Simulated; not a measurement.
Time series of an NVE run of WC (hexagonal), cell W36C36, begun in the crystal structure [in the run: it stayed crystalline; density 15.39 g/cm³]. All values below come from PBE (plane waves, PAW). Free energies are counted from the first row's. On the run's last frame a denser k-mesh moved the forces by 0.035 eV/Å rms, the static pressure by 0.05 GPa and the free energy by -1 meV/atom, which is about how far such values are converged.

| t (fs) | F − F0 (eV) | E_kin (eV) | P (GPa) |
|---|---|---|---|
| 0.0 | 0.000 | 2.513 | 0.21 |
| 73.5 | -0.067 | 2.580 | 0.31 |
| 147.0 | -0.207 | 2.720 | 0.24 |
| 220.5 | -0.547 | 3.058 | 0.04 |
| 294.0 | -0.005 | 2.520 | 0.31 |
| 367.5 | -0.079 | 2.591 | 0.23 |
| 441.0 | -0.182 | 2.694 | 0.19 |
| 514.5 | -0.406 | 2.918 | 0.12 |
| 588.0 | -0.097 | 2.611 | 0.23 |
| 661.5 | -0.058 | 2.573 | 0.19 |
| 735.0 | -0.303 | 2.816 | 0.14 |
| 808.5 | -0.235 | 2.747 | 0.18 |
| 882.0 | -0.235 | 2.747 | 0.19 |
| 955.5 | -0.190 | 2.703 | 0.28 |
| 1029.0 | 0.045 | 2.468 | 0.37 |
| 1102.5 | -0.479 | 2.990 | 0.13 |
| 1176.0 | 0.065 | 2.449 | 0.30 |
| 1249.5 | 0.022 | 2.492 | 0.21 |
| 1323.0 | -0.125 | 2.637 | 0.13 |
| 1396.5 | -0.201 | 2.713 | 0.14 |
| 1470.0 | -0.264 | 2.777 | 0.21 |
| 1543.5 | -0.092 | 2.606 | 0.32 |
| 1617.0 | -0.128 | 2.642 | 0.28 |
| 1690.5 | -0.235 | 2.747 | 0.21 |
| 1764.0 | -0.158 | 2.672 | 0.23 |
| 1837.5 | -0.013 | 2.528 | 0.25 |
| 1911.0 | -0.102 | 2.616 | 0.20 |
| 1984.5 | -0.474 | 2.986 | 0.06 |
| 2058.0 | 0.025 | 2.488 | 0.32 |
| 2131.5 | -0.082 | 2.595 | 0.28 |
| 2205.0 | 0.127 | 2.386 | 0.29 |

Q: Estimate the mean temperature and pressure of the run and judge its energy conservation.

A: With 3N − 3 = 213 degrees of freedom, T = 2⟨E_kin⟩/((3N − 3)k_B) = 295 K over all steps; mean pressure 0.20 GPa; F + E_kin drifts by 0.00 meV/atom per ps, negligible against the kinetic energy of 38 meV/atom.
